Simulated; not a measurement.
Levels about the gap of amorphous Si$_{30}$N$_{41}$La (72 atoms in a cell of 848 Å³, 3.05 g/cm³; zone centre alone, so wide bands show as single levels with stretches between that a denser mesh fills), at the geometry that PBE relaxed, where it gives -0.5 GPa on a denser mesh. Exact exchange is cut at the faces of this small cell, which leaves a finite-size error. The participation number counts the atoms over which a state spreads; weights are charges in smoothed Voronoi cells. The levels come from a single point, so bond lengths are those of that geometry. Method of the levels: HSE06, scalar-relativistic without spin-orbit coupling. Sampling: the zone centre alone; Fermi-Dirac width 0.02 eV; no spin polarisation.

Preparation: random packing, a CHGNet melt and quench, and a DFT relaxation. N atoms were pushed apart under 1.9 Å during the dynamics, to hinder bonds among them. The hot cell started wider than the set density and was brought back towards it in steps. It is the lowest in DFT energy of 2 quenches. It is a model cell: composition and starting density were chosen by hand, and all elements were melted together. No dispersion term was used. Its density started from a set value of 3.14 and ended at 3.05 g/cm³. The simulated quench (nominally 450 K/ps over its main leg) is rapid and tends to freeze in more defects than a deposited or slowly cooled glass has. A cell of this size samples the disorder only roughly. Volume and shape were free in the relaxation. Stress components on the final sampling reach 3.6 GPa. Cycles of charging lowered its energy after that relaxation.

```csv
"E - E(highest filled), eV",filling,participation number,largest on,weight N,weight Si,weight La
-0.83,filled,16.5,"N, 3 neighbours",0.88,0.11,0.01
-0.71,filled,16.3,"N, 3 neighbours",0.87,0.11,0.02
-0.62,filled,17.6,"N, 3 neighbours",0.88,0.11,0.01
-0.46,filled,14.8,"N, 3 neighbours",0.89,0.10,0.01
-0.37,filled,9.5,"N, 3 neighbours",0.89,0.09,0.01
-0.19,filled,14.3,"N, 3 neighbours",0.90,0.09,0.01
0.00,filled,15.6,"N, 3 neighbours",0.91,0.09,0.01
4.01,empty,37.8,"La, 5 neighbours",0.52,0.40,0.08
4.74,empty,23.8,"Si, 4 neighbours",0.44,0.45,0.11
4.82,empty,34.8,"Si, 4 neighbours",0.43,0.50,0.07
4.98,empty,30.8,"La, 5 neighbours",0.45,0.44,0.12
5.11,empty,26.1,"La, 5 neighbours",0.42,0.44,0.14
5.22,empty,41.2,"La, 5 neighbours",0.44,0.48,0.08
5.30,empty,18.3,"La, 5 neighbours",0.41,0.39,0.20
```

Most localised among these is the filled level at -0.37 eV, which still spreads over some 9.5 atoms; its largest share is on a N atom with 3 neighbours (Si 1.70 Å, Si 1.71 Å, La 2.38 Å).
